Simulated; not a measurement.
How a calculation on Mo₃TlTe₃ (P6_3/m, 14 atoms in the cell) responds to its settings

Space group P6₃/m (No. 176); a = b = 9.428 Å, c = 4.583 Å, α = β = 90.00°, γ = 120.00°

```
atom  site  symmetry       x       y       z
----  ----  --------  ------  ------  ------
Mo      6h       m..  0.1760  0.1380  0.2500
Tl      2d      -6..  0.6667  0.3333  0.2500
Te      6h       m..  0.0680  0.3690  0.2500
```

Base run A: the program with r2SCAN, default PAW files made with PBE, self-consistent single point.

Its settings: basis.ecutwfc = 500 eV; kpoints.mp_grid.grid = 3 3 5; hamiltonian.xc = r2scan; hamiltonian.pseudopotentials = {kind: paw} (the program's default PAW files); scf.occupations.method = gaussian; scf.occupations.width = 0.2 eV; scf.mixing.algorithm and scf.mixing.beta unset (the program then used MSR1 mixing).

The starting cell comes from a database of published, mostly measured structures (it also holds non-ambient and calculated ones), without a prior relaxation at this level. Spin polarisation is off. In the base run, with a pressure of about 4 GPa the cell is away from its equilibrium volume at this level. The program's pressure includes its estimate of the finite-basis (Pulay) stress.

ΔF is the free energy per atom less that of run A. 

Run A gave: pressure (GPa) 3.94; largest force (eV/Å) 0.636; iterations 8.

Runs:
- B: scf.mixing.algorithm, scf.mixing.beta = broyden, 0.02
- C: scf.mixing.algorithm, scf.mixing.beta = broyden, 0.05
- D: scf.mixing.algorithm, scf.mixing.beta = broyden, 0.1
- E: scf.mixing.algorithm, scf.mixing.beta = broyden, 0.2
- F: scf.mixing.algorithm, scf.mixing.beta = broyden, 0.3
- G: scf.mixing.algorithm, scf.mixing.beta = broyden, 0.5
- H: scf.mixing.algorithm, scf.mixing.beta = broyden, 0.7
- I: scf.mixing.algorithm, scf.mixing.beta = broyden, 0.9
- J: scf.mixing.algorithm, scf.mixing.beta = broyden, 1

Q: Which runs reach the base run's state, and which is quickest in iterations?

A: Runs B, C, D, E, F, G, H, I, J gave the same state as A (within 1 meV/atom). The fewest iterations to that state were 8 (A, H, I, J); the most were 20.

```tsv
run	ΔF (meV/atom)	pressure (GPa)	largest force (eV/Å)	iterations
A	0.00	3.94	0.636	8
B	0.00	3.94	0.636	20
C	0.00	3.94	0.636	17
D	0.00	3.94	0.636	15
E	0.00	3.94	0.636	13
F	0.00	3.94	0.636	11
G	0.00	3.94	0.636	10
H	0.00	3.94	0.636	8
I	0.00	3.94	0.636	8
J	0.00	3.94	0.636	8
```

Keys are those of the program.
